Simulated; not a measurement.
## MgSe, response to strain

Start from MgSe in the rock salt structure (space group Fm-3m, No. 225).

```yaml
crystal:
  lattice:
    - [0.00000, 2.72478, 2.72478]
    - [2.72478, 0.00000, 2.72478]
    - [2.72478, 2.72478, 0.00000]
  atoms:
    - { symbol: Mg, position: [0.00000, 0.00000, 0.00000] }
    - { symbol: Se, position: [0.50000, 0.50000, 0.50000] }
```

Cartesian axes are those of the cell as printed.

Strains are applied to the cell and any free atomic positions relax.

Level of theory: PBEsol (PAW, no spin-orbit coupling).

Candidates:
(a) uniaxial strain ε_zz = −3.00 %
(b) uniaxial strain ε_zz = −1.00 %
(c) uniaxial strain ε_zz = −2.00 %

For the base:

Band gap: 1.78 eV

Problem. Order them by band gap, lowest first.

Solution. (a) uniaxial strain ε_zz = −3.00 % (1.68 eV), (c) uniaxial strain ε_zz = −2.00 % (1.71 eV), (b) uniaxial strain ε_zz = −1.00 % (1.74 eV)

Stability against distortions was not tested.
